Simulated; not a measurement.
**A constructed model of the (000-1) surface of wurtzite ZnO, O-terminated, Zn trimer, 2x2 (bottom of the slab: 2 H on 4 bottom sites)**

All values below come from r2SCAN, at the PBE geometry (plane waves to 500 eV, PAW).

Slab: 45 atoms, 15.0 Å thick at the start with caps and adatoms; k 4x4x1, smearing 0.025 eV, dipole-corrected; single point; on the structure that PBE left under its start's symmetry; no spin, no spin-orbit, no U. It is one candidate, not shown to be the stable structure of the face.

- gap of the slab on its k-mesh: 0.33 eV
- highest filled level below the top vacuum level: 4.48 eV
- cost: roughly 10 core-minutes
